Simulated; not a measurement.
**CaTiO3: pressure series**

Start from CaTiO₃ in the cubic perovskite structure (space group Pm-3m, No. 221; a = 3.8522 Å; a model cell).

Cell and atoms are relaxed at each pressure.

Method: r2SCAN, PAW, cutoff 500 eV, no SOC.

```
P (GPa)  V (Å³/atom)
-------  -----------
-2.00         11.554
-1.00         11.492
3.02          11.263
7.02          11.056
15.01         10.693
30.00         10.145
50.00          9.582
75.00          9.042
100.00         8.616
```

A third-order Birch–Murnaghan fit to these points gives V₀ = 11.43 Å³/atom, B₀ = 196 GPa and B₀′ = 4.2. At pressure 100 GPa the volume is 75.4 % of V₀.

Between the base and pressure 15 GPa the gap moves from 2.33 eV to 2.46 eV, a mean slope of 9.1 meV/GPa.

Load acts through the strain it causes; cell and atoms are relaxed under it. Whether these cells are dynamically stable was not tested. No other phases were tried under pressure. All final runs are without spin polarisation. Many cubic perovskites are stable only at high temperature; tilts and polar distortions were not tested.
